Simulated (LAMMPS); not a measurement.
MD of Ni (fcc) at zero pressure, 864 atoms, as a crystal; each row is its own run. The rows at 1810 and 2070 K lie above the melting point of real nickel; they are for a crystal without surfaces that stayed solid in a short run.

Method: classical MD, pair style meam, file MoCoNiVFeAlCr_2nn.meam (LAMMPS).

```csv
T (K),volume (Å³/atom)
200,10.995
300,11.036
780,11.238
1300,11.487
1560,11.627
1810,11.779
2070,11.966
```

Task: Fit a straight line, y = a + b x, to these rows (x is the first column, y the second) and predict the run at x = 1040.

Result: Least squares gives a = 10.869 and b = 0.0005047. At x = 1040 the fit predicts 11.394 Å³/atom. The run itself gave 11.3584 ± 0.0006 Å³/atom, so the fit is about 0.3 % high.
